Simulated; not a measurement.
## Cl on the 1x1 (111) surface of fcc Pd, one in a 1x1 cell, started at the site 'top Pd'

The numbers are results of PBE (plane waves to 420 eV, PAW), not measurements.

Slab: 4 Pd atoms, one a layer, 6.8 Å thick at the start under the adsorbate (thin: gaps and levels are the slab's own); k 12x12x1, smearing 0.1 eV, dipole-corrected; 2 atoms held, the rest relaxed; held to the start's symmetry, so lower structures may exist; no spin, no spin-orbit, no U, no dispersion correction. At the end it is bonded to Pd. In PBE it is, or lies within 0.03 eV of, the lowest of the starts that converged.

- adsorption energy against ½ Cl2(g): -0.12 eV
- work function of the top face: 5.63 eV
- change of the work function: 0.40 eV
- change of the step from the bottom to the top vacuum level, against the clean slab: 0.40 eV
- energy released by relaxation: 0.057 eV
- height of the binding atom over the mean of the host atoms within 0.3 Å of the top one: 232.1 pm
- nearest host atom of the binding atom: Pd at 2.32 Å
- largest move of a host atom: 0.01 Å
- cost: about 70 core-seconds (a rough figure)

A negative adsorption energy means that the adsorbate is more stable on the surface than in its reference.
